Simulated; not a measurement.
# A computed series for GaSe: pressure series

The parent structure is GaSe in the beta-GaS type structure (space group P6_3/mmc, No. 194; a = 3.753 Å, c = 16.118 Å; layered, stacked along the Cartesian z axis).

Cell and atoms are relaxed at each pressure.

Level of theory: r2SCAN+rVV10, PAW, cutoff 500 eV, no spin-orbit coupling, earlier PAW set.

```json
[
 {"variant": "base", "c/a ratio": "4.295", "band gap": "1.47 eV", "gap character": "direct at Γ", "shortest interatomic distance": "2.432 Å"},
 {"variant": "pressure −1 GPa", "c/a ratio": "4.461", "band gap": "1.60 eV", "gap character": "direct at Γ", "shortest interatomic distance": "2.443 Å"},
 {"variant": "pressure 0.9 GPa", "c/a ratio": "[?]", "band gap": "[?]", "gap character": "indirect, Γ → M", "shortest interatomic distance": "[?]"},
 {"variant": "pressure 2.1 GPa", "c/a ratio": "4.194", "band gap": "1.27 eV", "gap character": "indirect, Γ → M", "shortest interatomic distance": "2.411 Å"},
 {"variant": "pressure 4.5 GPa", "c/a ratio": "4.149", "band gap": "1.09 eV", "gap character": "indirect, Γ → K", "shortest interatomic distance": "2.389 Å"},
 {"variant": "pressure 9 GPa", "c/a ratio": "4.121", "band gap": "0.75 eV", "gap character": "indirect, Γ → K", "shortest interatomic distance": "2.355 Å"},
 {"variant": "pressure 15 GPa", "c/a ratio": "4.120", "band gap": "0.41 eV", "gap character": "indirect, Γ → K", "shortest interatomic distance": "2.318 Å"},
 {"variant": "pressure 22.5 GPa", "c/a ratio": "4.140", "band gap": "zero", "gap character": "–", "shortest interatomic distance": "2.279 Å"},
 {"variant": "pressure 30 GPa", "c/a ratio": "4.163", "band gap": "zero", "gap character": "–", "shortest interatomic distance": "2.245 Å"}
]
```

Task: What belongs in the blanks?

Result: 
- pressure 0.9 GPa, c/a ratio: 4.238
- pressure 0.9 GPa, band gap: 1.37 eV
- pressure 0.9 GPa, shortest interatomic distance: 2.423 Å

A case with no gap was solved on a k-mesh chosen for an insulator, which is coarse for it. Load acts through the strain it causes; cell and atoms are relaxed under it. Whether these cells are dynamically stable was not tested. Competing high-pressure phases were not computed. The final runs are not spin-polarised. Gaps under 0.05 eV, about the width of the smearing, are given as zero. The zero or small gap of GaSe under pressure 22.5 GPa and GaSe under pressure 30 GPa can change with the level of theory.
